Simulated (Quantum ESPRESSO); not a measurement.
# Input and output of a self-consistent single point for Mg6AlSn (Amm2, 8 atoms in the cell) (Quantum ESPRESSO)

Method of the run: PBEsol, SSSP 1.1.2 efficiency (PBE) pseudopotentials (plane waves; Quantum ESPRESSO).

Input as run:

```fortran
&CONTROL
    calculation = 'scf',
    prefix = 'scf',
    outdir = './tmp',
    pseudo_dir = './',
    verbosity = 'high',
    tprnfor = .true.,
    tstress = .true.,
/
&SYSTEM
    ibrav = 0,
    nat = 8,
    ntyp = 3,
    ecutwfc = 40,
    ecutrho = 320,
    occupations = 'smearing',
    smearing = 'marzari-vanderbilt',
    degauss = 0.0073499,
    input_dft = 'pbesol',
/
&ELECTRONS
    conv_thr = 1e-10,
    mixing_beta = 0.3,
/
ATOMIC_SPECIES
Mg    24.3050  Mg.pbe-n-kjpaw_psl.0.3.0.UPF
Al    26.9815  Al.pbe-n-kjpaw_psl.1.0.0.UPF
Sn   118.7100  Sn_pbe_v1.uspp.F.UPF
ATOMIC_POSITIONS {crystal}
Mg    0.500000000    0.833240000    0.333740000
Mg    0.500000000    0.333740000    0.833240000
Mg    0.000000000    0.671560000    0.160840000
Mg    0.000000000    0.160840000    0.671560000
Mg    0.000000000    0.668820000    0.668820000
Mg    0.000000000    0.165750000    0.165750000
Al    0.500000000    0.832730000    0.832730000
Sn    0.500000000    0.333340000    0.333340000
K_POINTS {automatic}
4 3 3  0 0 0
CELL_PARAMETERS {angstrom}
   5.281935000     0.000000000     0.000000000
   0.000000000     3.226367000     5.457559000
   0.000000000    -3.226367000     5.457559000
```

Log, with long lists cut:

```
     file Mg.pbe-n-kjpaw_psl.0.3.0.UPF: wavefunction(s)  3S renormalized
     file Al.pbe-n-kjpaw_psl.1.0.0.UPF: wavefunction(s)  3S 3P renormalized

     Message from routine setup:
     using ibrav=0 with symmetry is DISCOURAGED, use correct ibrav instead
     G-vector sticks info
     --------------------
     sticks:   dense  smooth     PW     G-vecs:    dense   smooth      PW
     Sum        3049    1525    433               121385    42889    6607

     bravais-lattice index     =            0
     lattice parameter (alat)  =       9.9814  a.u.
     unit-cell volume          =    1255.2547 (a.u.)^3
     number of atoms/cell      =            8
     number of atomic types    =            3
     number of electrons       =        29.00
     number of Kohn-Sham states=           19
     kinetic-energy cutoff     =      40.0000  Ry
     charge density cutoff     =     320.0000  Ry
     scf convergence threshold =      1.0E-10
     mixing beta               =       0.3000
     number of iterations used =            8  plain     mixing
     Exchange-correlation= PBESOL
                           (   1   4  10   8   0   0   0)

     crystal axes: (cart. coord. in units of alat)
               a(1) = (   1.000000   0.000000   0.000000 )
               a(2) = (   0.000000   0.610831   1.033250 )
               a(3) = (   0.000000  -0.610831   1.033250 )

     reciprocal axes: (cart. coord. in units 2 pi/alat)
               b(1) = (  1.000000  0.000000 -0.000000 )
               b(2) = ( -0.000000  0.818558  0.483910 )
               b(3) = (  0.000000 -0.818558  0.483910 )

     ./Mg.pbe-n-kjpaw_psl.0.3.0.UPF
     Pseudo is Projector augmented-wave + core cor, Zval =  2.0
     Shape of augmentation charge: PSQ
     Using radial grid of 1129 points,  4 beta functions with:
     Q(r) pseudized with 0 coefficients

     ./Al.pbe-n-kjpaw_psl.1.0.0.UPF
     Pseudo is Projector augmented-wave + core cor, Zval =  3.0
   [... lines left out ...]
         1        Mg     tau(   1) = (  0.5000000  0.8332400  0.3337400  )
         2        Mg     tau(   2) = (  0.5000000  0.3337400  0.8332400  )
         3        Mg     tau(   3) = (  0.0000000  0.6715600  0.1608400  )
         4        Mg     tau(   4) = (  0.0000000  0.1608400  0.6715600  )
         5        Mg     tau(   5) = (  0.0000000  0.6688200  0.6688200  )
         6        Mg     tau(   6) = (  0.0000000  0.1657500  0.1657500  )
         7        Al     tau(   7) = (  0.5000000  0.8327300  0.8327300  )
         8        Sn     tau(   8) = (  0.5000000  0.3333400  0.3333400  )

     number of k points=    12  Marzari-Vanderbilt smearing, width (Ry)=  0.0073
                       cart. coord. in units 2pi/alat
        k(    1) = (   0.0000000   0.0000000   0.0000000), wk =   0.0555556
        k(    2) = (   0.0000000  -0.2728526   0.1613033), wk =   0.2222222
        k(    3) = (   0.0000000   0.0000000   0.3226067), wk =   0.1111111
   [... 9 lines left out ...]

     Dense  grid:   121385 G-vectors     FFT dimensions: (  60,  72,  72)

     Smooth grid:    42889 G-vectors     FFT dimensions: (  45,  50,  50)

     Initial potential from superposition of free atoms

     starting charge      27.9921, renormalised to      29.0000
     Self-consistent Calculation

     iteration #  1     ecut=    40.00 Ry     beta= 0.30
     Davidson diagonalization with overlap

---- Real-time Memory Report at c_bands before calling an iterative solver
           439 MiB given to the printing process from OS
            98 MiB allocation reported by mallinfo(arena+hblkhd)
------------------
     ethr =  1.00E-02,  avg # of iterations =  2.8

     total energy              =    -397.91031763 Ry
     estimated scf accuracy    <       0.35367268 Ry

     iteration #  2     ecut=    40.00 Ry     beta= 0.30
     Davidson diagonalization with overlap

---- Real-time Memory Report at c_bands before calling an iterative solver
           484 MiB given to the printing process from OS
           144 MiB allocation reported by mallinfo(arena+hblkhd)
------------------
     ethr =  1.22E-03,  avg # of iterations =  2.0

     total energy              =    -397.91527167 Ry
     estimated scf accuracy    <       0.07268334 Ry

     iteration #  3     ecut=    40.00 Ry     beta= 0.30
   [... lines left out ...]
------------------
     ethr =  2.51E-04,  avg # of iterations =  2.6

     total energy              =    -397.92314785 Ry
     estimated scf accuracy    <       0.00987709 Ry

   [... 9 blocks of this kind left out ...]

     iteration # 13     ecut=    40.00 Ry     beta= 0.30
     Davidson diagonalization with overlap

---- Real-time Memory Report at c_bands before calling an iterative solver
           496 MiB given to the printing process from OS
           154 MiB allocation reported by mallinfo(arena+hblkhd)
------------------
     ethr =  3.07E-12,  avg # of iterations =  2.8

     total energy              =    -397.92522318 Ry
     estimated scf accuracy    <          3.6E-10 Ry

     iteration # 14     ecut=    40.00 Ry     beta= 0.30
     Davidson diagonalization with overlap

---- Real-time Memory Report at c_bands before calling an iterative solver
           497 MiB given to the printing process from OS
           154 MiB allocation reported by mallinfo(arena+hblkhd)
------------------
     ethr =  1.23E-12,  avg # of iterations =  2.0
     End of self-consistent calculation

          k = 0.0000 0.0000 0.0000 (  5357 PWs)   bands (ev):

   -16.2370 -16.2313 -16.2215 -16.2175 -16.2116  -3.7860  -0.0809   1.4523
     1.6674   1.8354   2.1949   2.3851   2.6859   3.1055   5.5984   6.4072
     6.8290   6.9889   7.1699

     occupation numbers
     1.0000   1.0000   1.0000   1.0000   1.0000   1.0000   1.0000   1.0000
     1.0000   1.0000   1.0000   1.0000   1.0000   1.0000   0.0000   0.0000
     0.0000   0.0000   0.0000

          k = 0.0000-0.2729 0.1613 (  5349 PWs)   bands (ev):

   -16.2368 -16.2313 -16.2215 -16.2173 -16.2114  -3.4205  -1.3700   0.8020
     0.9270   2.6585   2.8134   3.5498   4.2100   4.2945   4.4202   5.4976
     6.0509   6.2572   6.3204

     occupation numbers
     1.0000   1.0000   1.0000   1.0000   1.0000   1.0000   1.0000   1.0000
     1.0000   1.0000   1.0000   1.0000   1.0000   1.0000   1.0118   0.0000
     0.0000   0.0000   0.0000

   [... 10 blocks of this kind left out ...]

     the Fermi energy is     4.6664 ev

!    total energy              =    -397.92522318 Ry
     estimated scf accuracy    <          5.2E-12 Ry
     smearing contrib. (-TS)   =      -0.00036545 Ry
     internal energy E=F+TS    =    -397.92485774 Ry

     The total energy is F=E-TS. E is the sum of the following terms:
     one-electron contribution =    -103.46063355 Ry
     hartree contribution      =      65.21779624 Ry
     xc contribution           =     -59.08083002 Ry
     ewald contribution        =     -84.23263466 Ry
     one-center paw contrib.   =    -216.36855574 Ry
      -> PAW hartree energy AE =       5.47569467 Ry
      -> PAW hartree energy PS =      -5.46091876 Ry
      -> PAW xc energy AE      =    -225.70176277 Ry
      -> PAW xc energy PS      =       9.31843112 Ry
      -> total E_H with PAW    =      65.23257215 Ry
      -> total E_XC with PAW   =    -275.46416167 Ry

     convergence has been achieved in  14 iterations

     Forces acting on atoms (cartesian axes, Ry/au):

     atom    1 type  1   force =     0.00000000   -0.00011966    0.00084342
     atom    2 type  1   force =     0.00000000    0.00011966    0.00084342
     atom    3 type  1   force =     0.00000000    0.00163375   -0.00160699
     atom    4 type  1   force =     0.00000000   -0.00163375   -0.00160699
     atom    5 type  1   force =     0.00000000    0.00000000    0.00225196
     atom    6 type  1   force =     0.00000000    0.00000000    0.00144379
     atom    7 type  2   force =     0.00000000    0.00000000   -0.00060976
     atom    8 type  3   force =     0.00000000    0.00000000   -0.00155884

     Total force =     0.004681     Total SCF correction =     0.000001

          total   stress  (Ry/bohr**3)                   (kbar)     P=      -30.14
  -0.00025847   0.00000000   0.00000000          -38.02        0.00        0.00
   0.00000000  -0.00012981   0.00000000            0.00      -19.10        0.00
   0.00000000   0.00000000  -0.00022636            0.00        0.00      -33.30

   JOB DONE.
```

The run converged in 14 iterations.

The starting cell comes from a database of computed structures (which also holds hypothetical and non-ambient phases and stackings), without a prior relaxation at this level. Its lattice was rescaled by a random factor within 2.5 % of one. With a pressure of about -3 GPa the cell is away from its equilibrium volume at this level.

Cost on one core of a shared machine: roughly 90 s.
